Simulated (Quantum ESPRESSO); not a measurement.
Worked example: self-consistent single point of a sheet of ZrS₂ (3 atoms in the cell) in Quantum ESPRESSO.

Level of theory: PBE, spin-orbit coupling, PseudoDojo fully relativistic norm-conserving (PBE) pseudopotentials (plane waves; Quantum ESPRESSO 7.5).

```
ZrS2
1.0
    3.62137     0.00000     0.00000
   -1.81068     3.13619     0.00000
    0.00000     0.00000    16.94733
Zr S
1 2
Direct
  0.00000   0.00000   0.50000
  0.33333   0.66667   0.58696
  0.66667   0.33333   0.41304
```

Reference input (self-consistent single point, DFT, PBE, plane waves, PseudoDojo standard norm-conserving (PBE) pseudopotentials): ecutwfc = 70 Ry; occupations = smearing; smearing = gaussian; degauss = 0.0036749 Ry; potentials = {Zr: Zr.upf, S: S.upf}; K_POINTS = automatic 6 6 1 0 0 0; conv_thr = 1e-11 Ry; mixing_beta = 0.3. This run's input differs from it in these lines:

```diff
@@ -17,2 +17,4 @@
    degauss = 0.0036749
+   noncolin = .true.
+   lspinorb = .true.
 /
```

Its files differ too (potentials: PseudoDojo fully relativistic norm-conserving (PBE)).

The program printed (abridged):

```
     Self-consistent Calculation

     iteration #  1     ecut=    70.00 Ry     beta= 0.30

     Threshold (ethr) on eigenvalues was too large:
     Diagonalizing with lowered threshold

     negative rho (up, down):  7.311E-06 0.000E+00

     total energy              =    -145.71071032 Ry
     estimated scf accuracy    <       0.19744296 Ry

     iteration #  2     ecut=    70.00 Ry     beta= 0.30

     negative rho (up, down):  2.894E-06 0.000E+00

     total energy              =    -145.72016444 Ry
     estimated scf accuracy    <       0.04097419 Ry

     iteration #  3     ecut=    70.00 Ry     beta= 0.30

     negative rho (up, down):  1.032E-06 0.000E+00

     total energy              =    -145.72565251 Ry
     estimated scf accuracy    <       0.00679447 Ry

   [... 12 blocks of this kind left out ...]

     iteration # 16     ecut=    70.00 Ry     beta= 0.30

     total energy              =    -145.72734761 Ry
     estimated scf accuracy    <          1.3E-11 Ry

     iteration # 17     ecut=    70.00 Ry     beta= 0.30
     End of self-consistent calculation

     the Fermi energy is    -1.1467 ev

!    total energy              =    -145.72734761 Ry
     estimated scf accuracy    <          2.5E-12 Ry
     smearing contrib. (-TS)   =      -0.00000000 Ry
     internal energy E=F+TS    =    -145.72734761 Ry

     convergence has been achieved in  17 iterations

     Forces acting on atoms (cartesian axes, Ry/au):

     atom    1 type  1   force =     0.00000000   -0.00000000    0.00000000
     atom    2 type  2   force =     0.00000000    0.00000000    0.00195162
     atom    3 type  2   force =     0.00000000    0.00000000   -0.00195162

     Total force =     0.002760     Total SCF correction =     0.000000

          total   stress  (Ry/bohr**3)                   (kbar)     P=        7.99
   0.00007733  -0.00000000   0.00000000           11.38       -0.00        0.00
  -0.00000000   0.00007733  -0.00000000           -0.00       11.38       -0.00
   0.00000000  -0.00000000   0.00000834            0.00       -0.00        1.23

   JOB DONE.
```

The run converged in 17 iterations. Against the reference run the largest force goes from 0.045 to 0.050 eV/Å and the gap on the mesh goes from 0.994 to 0.952 eV.

The starting cell was generated: these elements placed on a structure prototype, without a prior relaxation; it need not be a known phase or ordering of this composition. Its lattice was rescaled in the plane by a random factor within 2.5 % of one.

Cost on one core of a shared machine: roughly 2 min.
